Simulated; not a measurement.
Partial pair distribution functions of a relaxed model of amorphous carbon (C48), broadened by 0.06 Å; density 2.29 g/cm³. All values below come from PBE-D3(BJ), scalar-relativistic without spin-orbit coupling (plane waves to 420 eV, PAW).

Preparation: random packing, a CHGNet melt and quench, and a DFT relaxation. The hot cell started wider than the set density and was brought back towards it in steps. It is the lowest in DFT energy of 2 quenches. It is a model cell: composition and starting density were chosen by hand, and all elements were melted together. The geometry includes D3(BJ) dispersion. Its density started from a set value of 2.50 and ended at 2.29 g/cm³. The quench (nominally 410 K/ps over its main leg) was far faster than any real one, so the model tends to hold more defects than a real film. Values belong to this one cell and scatter from quench to quench. The volume was free in the relaxation, at fixed shape. Stress components on the final sampling reach 4.7 GPa. On a 2×2×2 Γ-centred mesh force components of up to 0.64 eV/Å stay, since the relaxation ran on one k-point at (1/4, 1/4, 1/4).

| r (Å) | g C-C |
|---|---|
| 1.15 | 0.00 |
| 1.25 | 0.20 |
| 1.35 | 2.88 |
| 1.45 | 5.28 |
| 1.55 | 1.69 |
| 1.65 | 0.12 |
| 1.75 | 0.00 |
| 1.85 | 0.00 |
| 1.95 | 0.00 |
| 2.05 | 0.02 |
| 2.15 | 0.14 |
| 2.25 | 0.74 |
| 2.35 | 1.56 |
| 2.45 | 1.99 |
| 2.55 | 1.71 |
| 2.65 | 0.99 |
| 2.75 | 0.82 |
| 2.85 | 0.78 |
| 2.95 | 0.64 |
| 3.05 | 0.64 |
| 3.15 | 0.63 |
| 3.25 | 0.68 |
| 3.35 | 0.79 |
| 3.45 | 0.82 |
| 3.55 | 1.03 |
| 3.65 | 1.33 |
| 3.75 | 1.44 |

Within 1.72 Å each C has 3.04 C neighbours on average.
